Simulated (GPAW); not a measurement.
## Equation of state of antifluorite Be2C (space group 225): energy against volume (GPAW, LDA)

```
CELL_PARAMETERS angstrom
      0.00000     2.08560     2.08560
      2.08560     0.00000     2.08560
      2.08560     2.08560     0.00000
ATOMIC_POSITIONS crystal
  Be 0.25000 0.25000 0.25000
  Be 0.75000 0.75000 0.75000
  C  0.00000 0.00000 0.00000
```

Level of theory: LDA (Perdew-Wang 92), GPAW PAW datasets LDA (gpaw-data 1.0.1) (plane waves; GPAW 25.7.0). Settings: mode = pw; ecut = 1040 eV; xc = LDA; kpts = 13 13 13; mesh shift (steps) = 0 0 0; occupations.name = fermi-dirac; occupations.width = 0.01 eV; nbands = -4; convergence.density = 1e-05 e/electron; convergence.bands = -2; symmetry.symmorphic = false; symmetry.tolerance = 0.0005; maxiter = 150. The cell above is the first row's. The rows scale it uniformly. In all rows fractional positions and the k mesh are held. E is the free energy at the stated smearing, counted from the lowest row.

| V (Å^3/atom) | E (meV/atom) |
|---|---|
| 6.048 | 31.34 |
| 6.179 | 16.92 |
| 6.311 | 7.15 |
| 6.442 | 1.64 |
| 6.574 | 0.00 |
| 6.705 | 1.91 |
| 6.837 | 7.05 |
| 6.968 | 15.15 |
| 7.100 | ? |

Taking the third-order Birch-Murnaghan form, a cubic in V^(-2/3) for E over the 8 complete rows: With u = V^(-2/3) - 0.287, the rows have u = 0.014249, 0.009976, 0.005820, 0.001837, -0.002042, -0.005766, -0.009398, -0.012888. Least squares gives E = 0.404 + 448.14·u + 122251·u² - 96591·u³. Residuals (row less fit): 0.009, -0.025, 0.016, 0.001, 0.001, 0.007, -0.020, 0.009; standard error 0.019 (degrees of freedom: 4). Its minimum lies at u = -0.001829, so V0 = (0.285171)^(-3/2) = 6.567. There d²E/du² = 245600 and d³E/du³ = -579500, so B0 = (4/9) × 6.567^(-7/3) × 245600 × 0.160218 = 217 GPa (the last factor turns the table's units into GPa), and B0' = 4 + (2/3) × 0.285171 × (-579500)/245600 = 3.6. The program's pressures in the fitted runs (not shown) pass through zero at V = 6.56, 0.06 % from this V0.

Estimate the missing E (V = 7.100); what did the run itself give?

u = -0.016296, so E = 0.404 + 448.14 × (-0.016296) + 122251 × (-0.016296)² - 96591 × (-0.016296)³ = 25.984 meV/atom. The calculation gives 25.95 meV/atom, 0.034 meV/atom below the prediction (0.1 % of the range of E in the table). The row lies outside the fitted rows, so this is an extrapolation. From the scatter of the fitted rows alone, a prediction at this place has a standard error of 0.047 meV/atom, so the miss is 0.7 times that.

Carrying the step between the two nearest rows on in a straight line would have given 23.31, off by 2.64; series whose last step already gives the withheld value aren't shown. The scan was laid around a cell of about the measured size, scaled by a guess for this functional. The runs keep the symmetry of the cell, so they don't test it for distortions. Cutoffs and mesh are single choices, not tested for convergence of this quantity. Series with a scatter that would blur these digits, or in which a gap closes, are not shown. Nor are scans whose minimum lies at an end fitted in this form.
